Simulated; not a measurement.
**What uniaxial strain ε_xx = −4.95 % does to MoTe2**

Take MoTe2 in the 2H-MoS2 type structure (space group P6_3/mmc, No. 194; a = 3.542 Å, c = 14.182 Å; layered, stacked along the Cartesian z axis) as the base. Axes: x lies along a and z along c of the hexagonal cell.

Perturbation: uniaxial strain ε_xx = −4.95 %, all other strain components held at zero, atoms relaxed at fixed cell.

Method: DFT with r2SCAN+rVV10, PAW potentials and a 500 eV plane-wave cutoff, no SOC, earlier PAW set. k-mesh 11×11×3 (Γ-centred); smearing 0.05 eV (Fermi–Dirac).

```csv
quantity,base,changed,shift
space group,P6_3/mmc (No. 194),Cmcm (No. 63),–
shortest interatomic distance,2.721 Å,2.694 Å,-0.027 Å
energy relative to the base (free energy F),0 meV/atom,+29 meV/atom,+29 meV/atom
"pressure (mean of the normal stresses, compression positive)",0.00 GPa,3.37 GPa,+3.37 GPa
band gap,0.87 eV,0.53 eV,-0.34 eV
gap character,–,"indirect, Y → Σ₀–Γ (38 % along)",–
smallest direct gap,1.09 eV,1.25 eV,+0.165 eV
electron mass,–,"0.38 mₑ along x, 0.71 mₑ along y, 0.44 mₑ along z (off the special points)",–
hole mass,"1.8 mₑ along c, 1.2 mₑ across (at Γ)","0.34 mₑ along x, 0.59 mₑ along y, 1.3 mₑ along z (at Y)",–
largest internal atomic displacement,–,0.039 Å,–
"stress (xx, yy, zz, yz, xz, xy; compression positive)",–,"(7.88, 1.57, 0.65, 0.00, 0.00, 0.00) GPa",–
```

Final structure:

```
MoTe2
1.0
    3.36661     0.00000     0.00000
   -1.68330     3.06740     0.00000
    0.00000     0.00000    14.18201
Mo Te
2 4
Direct
  0.33310   0.66619   0.75000
  0.66690   0.33381   0.25000
  0.33729   0.67457   0.12134
  0.66271   0.32543   0.62134
  0.66271   0.32543   0.87866
  0.33729   0.67457   0.37866
```

Spin-orbit coupling, missing from the scalar runs, can matter with Te. Effective masses come from finite differences of ±0.01 Å⁻¹. Whether these cells are dynamically stable was not tested. Labels are those of the standard path for the cell's own space group.
